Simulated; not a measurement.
The reference is LiCl in the rock salt structure (space group Fm-3m, No. 225).

```
LiCl
1.0
    0.00000     2.57519     2.57519
    2.57519     0.00000     2.57519
    2.57519     2.57519     0.00000
Li Cl
1 1
Direct
  0.00000   0.00000   0.00000
  0.50000   0.50000   0.50000
```

Cartesian axes are those of the cell as printed.

Calculations: PBE/PAW, spin-orbit coupling left out.

The change: the cell is compressed by 1.50 % along z with no lateral relaxation; the atoms relax in the strained cell.

### Question
Predict the stress tensor and what it implies for the stiffness.

### Answer
Stress of the strained cell less that of the base (GPa, compression positive):
```
   0.34    0.00    0.00
   0.00    0.34    0.00
   0.00    0.00    0.85
```

Then −Δσ_ii/ε with ε = -0.0150 gives secant stiffness values (nonlinear terms included at this strain): C33 ≈ 57 GPa, C13 ≈ 23 GPa and C23 ≈ 23 GPa.

Stability against distortions was not tested.
